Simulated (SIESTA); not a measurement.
A self-consistent single point of a (110) slab of V (cut from a parent of space group no. 229; 3 atoms in the cell) with SIESTA.

Method of the run: GGA PBE, numerical atomic orbitals DZP, PseudoDojo PBE standard norm-conserving potentials (rewritten from UPF to PSML) (SIESTA).

The change in words: vacuum of 3 angstrom (first run: 14 Å). Reference geometry:
```yaml
crystal:
  lattice:
    - [2.61094, 0.00000, 0.00000]
    - [-3.48125, 2.46162, 0.00000]
    - [0.00000, 0.00000, 18.26360]
  atoms:
    - { symbol: V, position: [0.00000, 0.75000, 0.38328] }
    - { symbol: V, position: [0.00000, 0.25000, 0.50000] }
    - { symbol: V, position: [0.00000, 0.75000, 0.61672] }
```

Reference input (self-consistent single point, DFT, GGA PBE, numerical atomic orbitals DZP, PseudoDojo PBE standard norm-conserving potentials (rewritten from UPF to PSML)): XC.functional = GGA; XC.authors = PBE; potentials = PseudoDojo PBE standard; PAO.BasisSize = DZP; PAO.EnergyShift = 0.005 Ry; MeshCutoff = 300 Ry; kgrid.MonkhorstPack = 10 10 1; OccupationFunction = MP; OccupationMPOrder = 0; ElectronicTemperature = 100 meV; MaxSCFIterations = 150; SCF.Mixer.Method = Pulay. This run's input differs from it in these lines:

```diff
@@ -13,3 +13,3 @@
     -3.481249000    2.461615000    0.000000000
-     0.000000000    0.000000000   18.263601000
+     0.000000000    0.000000000    7.263601000
 %endblock LatticeVectors
@@ -17,5 +17,5 @@
 %block AtomicCoordinatesAndAtomicSpecies
-    -2.610936750    1.846211250    6.999999937  1
-    -0.870312250    0.615403750    9.131800500  1
-    -2.610936750    1.846211250   11.263601063  1
+    -2.610936750    1.846211250    1.499998979  1
+    -0.870312250    0.615403750    3.631800500  1
+    -2.610936750    1.846211250    5.763602021  1
 %endblock AtomicCoordinatesAndAtomicSpecies
```

Output (repeated stretches shortened):

```
        iscf     Eharris(eV)        E_KS(eV)     FreeEng(eV)     dDmax    Ef(eV) dHmax(eV)
   scf:    1    -5971.052173    -6014.546856    -6014.563711  1.224130 -5.843547 10.731082
   scf:    2    -5692.710059    -5926.058021    -5926.078132  1.182805 -6.500579 58.554015
   scf:    3    -6025.323938    -6022.791902    -6022.807951  0.825734 -6.498927  2.283225
   scf:    4    -6023.350995    -6023.282781    -6023.306157  0.120726 -6.992709  1.046924
   scf:    5    -6023.289614    -6023.305020    -6023.328850  0.019323 -6.909833  0.402564
   [... 3 lines left out ...]
   scf:    9    -6023.309930    -6023.309933    -6023.333881  0.000149 -6.929105  0.005046
   scf:   10    -6023.309929    -6023.309932    -6023.333881  0.000211 -6.929806  0.004356
   scf:   11    -6023.309929    -6023.309931    -6023.333882  0.000161 -6.929829  0.002041
   scf:   12    -6023.309933    -6023.309932    -6023.333882  0.000072 -6.930065  0.000633
SCF Convergence by DM+H criterion
max |DM_out - DM_in|         :     0.0000723674
max |H_out - H_in|      (eV) :     0.0006332114
SCF cycle converged after 12 iterations

Using DM_out to compute the final energy and forces

siesta: E_KS(eV) =            -6023.3099

siesta: E_KS - E_eggbox =     -6023.3099

siesta: Atomic forces (eV/Ang):
     1    0.000000    0.000000   -0.244769
     2   -0.000000    0.000000   -0.000070
     3   -0.000000    0.000000    0.244839
   Tot   -0.000000    0.000000   -0.000000
   Max    0.244839
   Res    0.115402    sqrt( Sum f_i^2 / 3N )
   Max    0.244839    constrained

Stress tensor Voigt[x,y,z,yz,xz,xy] (kbar):      122.77      116.54      156.03        0.00        0.00       -7.74
(Free)E + p*V (eV/cell)    -6027.1737
Target enthalpy (eV/cell)    -6023.3339

   [... lines left out ...]
siesta: FreeEng =     -6023.333882
   [... lines left out ...]
siesta:     0.076630   -0.004830   -0.000000
siesta:    -0.004830    0.072736   -0.000000
siesta:     0.000000    0.000000    0.097386

siesta: Cell volume =         46.684047 Ang**3

siesta: Pressure (static):
siesta:                Solid            Molecule  Units
siesta:          -0.00089582         -0.00097699  Ry/Bohr**3
siesta:          -0.08225047         -0.08970303  eV/Ang**3
siesta:        -131.77978147       -143.72009481  kBar
```

The run converged in 12 iterations. Against the reference run the free energy drops by 453 meV/atom and the largest force goes from 0.609 to 0.245 eV/Å, with its direction reversed: the outer atoms are pulled inward at 14 Å of vacuum and outward at 3 Å. Both changes come from the slab's attraction to its periodic images across the thin gap, so this run doesn't describe an isolated slab.

The starting cell has typed, rounded lattice constants, without a prior relaxation at this level. The slab is cut from that crystal, and its faces are unrelaxed. Its lattice was rescaled by up to half a per cent. Spin polarisation is off. Values carry the incompleteness of an atom-centred basis.

Cost on one core of a shared machine: roughly 30 s.
